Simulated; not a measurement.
Functionals compared on the (110) surface of zinc-blende InN (a metastable polymorph) in its 1x1 cell (cut with top plane In + N, bottom plane In + N), outermost plane spacing 1.79 Å in the ideal cut, in the program (plane waves, PAW). The structure was relaxed with PBE; the other rows are single points on it, each with its references at the same level. Cutoff 420 eV (500 eV for r2SCAN). HSE06 used the coarser mesh 4x3x1.

Slab: 14 atoms, In7N7, 10.7 Å thick at the start; k 7x5x1, smearing 0.025 eV, dipole-corrected; all atoms relaxed; start symmetry kept, larger cells not searched; no spin, no spin-orbit, no U. These notes are the PBE run's.

| functional | surface energy (J/m²) | rough cost of the single point |
|---|---|---|
| PBE | 1.27 | – |
| LDA | 1.54 | very roughly 24 core-seconds |
| PBEsol | 1.41 | about 26 core-seconds (a rough figure) |
| RPBE | (withheld) | about 26 core-seconds (a rough figure) |
| r2SCAN | 1.50 | very roughly 50 core-seconds |
| HSE06 | 1.40 | around 5 core-minutes (rough) |

**Question.** What belongs in the gaps?

**Answer.** 
- RPBE, surface energy (J/m²): 1.11

The program is an electronic-structure code.
